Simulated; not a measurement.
Unnamed-code run on Lu₂SeO₂ (P3m1, 5 atoms in the cell): self-consistent single point.

Method: PBEsol, default PAW files made with PBE (plane waves; the unnamed code).

The change in words: lattice scaled by 0.98; kpoints.mp_grid.grid: 8 8 4 → 12 12 6. Reference geometry:
```
CELL_PARAMETERS angstrom
      3.72723     0.00000     0.00000
     -1.86361     3.22788     0.00000
      0.00000     0.00000     6.66678
ATOMIC_POSITIONS crystal
  Lu 0.33333 0.66667 0.30070
  Lu 0.66667 0.33333 0.70680
  Se 0.00000 0.00000 0.00000
  O  0.33333 0.66667 0.62510
  O  0.66667 0.33333 0.37490
```

Reference input (self-consistent single point, DFT, PBEsol, plane waves, default PAW files made with PBE): basis.ecutwfc = 420 eV; kpoints.mp_grid.grid = 8 8 4; hamiltonian.xc = pbesol; hamiltonian.pseudopotentials = {kind: paw} (the program's default PAW files); scf.occupations.method = fermi_dirac; scf.occupations.width = 0.02 eV. This run's input differs from it in these lines:

Unnamed-code input:
```diff
@@ -2,11 +2,11 @@
   lattice:
-    - [3.727228, 0.000000, 0.000000]
-    - [-1.863614, 3.227875, 0.000000]
-    - [0.000000, 0.000000, 6.666781]
+    - [3.652683, 0.000000, 0.000000]
+    - [-1.826342, 3.163318, 0.000000]
+    - [0.000000, 0.000000, 6.533445]
   atoms:
-    - { symbol: Lu, position_ang: [-0.000002, 2.151918, 2.004701] }
-    - { symbol: Lu, position_ang: [1.863616, 1.075957, 4.712081] }
+    - { symbol: Lu, position_ang: [-0.000002, 2.108880, 1.964607] }
+    - { symbol: Lu, position_ang: [1.826343, 1.054438, 4.617839] }
     - { symbol: Se, position_ang: [0.000000, 0.000000, 0.000000] }
-    - { symbol: O, position_ang: [-0.000002, 2.151918, 4.167405] }
-    - { symbol: O, position_ang: [1.863616, 1.075957, 2.499376] }
+    - { symbol: O, position_ang: [-0.000002, 2.108880, 4.084056] }
+    - { symbol: O, position_ang: [1.826343, 1.054438, 2.449389] }
 basis:
@@ -15,3 +15,3 @@
   mp_grid:
-    grid: [8, 8, 4]
+    grid: [12, 12, 6]
 hamiltonian:
```

Log, with long lists cut:

```
SCF iter   1: F=—  HF=-35779.134627 eV  |F-HF|=—  |Δ(HF+E_count)|=         —  Δρ=1.43e-2  dr2=1.38e-1  ethr=1.77e-3  ⟨swp⟩=6.3  Hψ=20801  notcnv=0  defer=2
all-band conjugate gradients solve this SCF's bands
preconditioner: auto → Resta (q_TF=auto, 2.743 Å⁻¹)
SCF iter   2: F=—  HF=-35779.094693 eV  |F-HF|=—  |Δ(HF+E_count)|=   3.99e-2  Δρ=2.91e-3  dr2=3.45e-3  ethr=1.76e-4  ⟨swp⟩=3.5  Hψ=12086  notcnv=0  defer=236
   [... lines left out ...]
SCF iter   7: F=—  HF=-35779.094055 eV  |F-HF|=—  |Δ(HF+E_count)|=   1.13e-4  Δρ=6.29e-5  dr2=2.42e-6  ethr=2.26e-8  ⟨swp⟩=2.1  Hψ=8467  notcnv=0  defer=236
SCF iter   8: F=—  HF=-35779.094055 eV  |F-HF|=—  |Δ(HF+E_count)|=   2.97e-7  Δρ=2.63e-5  dr2=3.35e-7  ethr=3.10e-9  ⟨swp⟩=3.2  Hψ=10781  notcnv=0  defer=236
SCF iter   9: F=—  HF=-35779.094055 eV  |F-HF|=—  |Δ(HF+E_count)|=   2.67e-7  Δρ=1.93e-5  dr2=1.70e-7  ethr=1.28e-10  ⟨swp⟩=14.2  Hψ=32593  notcnv=0
SCF iter  10: F=-35779.094055 eV  HF=-35779.094055 eV  |F-HF|=1.47e-8  |Δ(HF+E_count)|=   1.77e-8  Δρ=4.89e-6  dr2=2.43e-8  ethr=1.28e-10  ⟨swp⟩=6.6  Hψ=24879  notcnv=0
SCF 1 converged in 10 iterations: F = -35779.094055 eV  dr2 = 2.43e-8
Free energy (F): -35779.094055 eV
Internal energy: -35779.094055 eV  (E = F + TS)
E sigma→0 (E₀):  -35779.094055 eV
Fermi energy:    15.752169 eV
--- Forces (eV/Å), atoms counted from 1 ---
  atom   1  Lu    -0.00000000     0.00000000    -1.60608049
  atom   2  Lu     0.00000000     0.00000000     1.07225274
  atom   3  Se     0.00000000     0.00000000     0.08775396
  atom   4  O     -0.00000000     0.00000000     0.40881229
  atom   5  O      0.00000000     0.00000000     0.03725146
--- Stress (GPa, compression-positive) ---
        8.686943       0.000000       0.000000
        0.000000       8.686943      -0.000000
        0.000000      -0.000000       9.583827
  P = ⅓ Tr σ = 8.9859 GPa (89.859 kbar)
  The stress holds the Pulay correction. Without it, at fixed plane waves, as pw.x and ABINIT print it: P = 8.5430 GPa
```

The run converged in 10 iterations. Against the reference run the free energy goes up by 24.6 meV/atom, the pressure goes from -0.15 to 8.99 GPa, the largest force goes from 1.020 to 1.606 eV/Å and the gap on the mesh goes from 1.596 to 1.549 eV.

The starting cell comes from a database of computed structures (which also holds hypothetical and non-ambient phases and stackings), without a prior relaxation at this level. Its lattice was rescaled by up to half a per cent. One atom was moved a little off its site on purpose. For this run, on top of that: lattice scaled by 0.98. Spin-orbit coupling is off. With a pressure of about 9 GPa the cell is away from its equilibrium volume at this level. Forces in this geometry exceed 1 eV/Å. The unnamed code's pressure includes its estimate of the finite-basis (Pulay) stress.

Cost on one core of a shared machine: roughly 50 s.
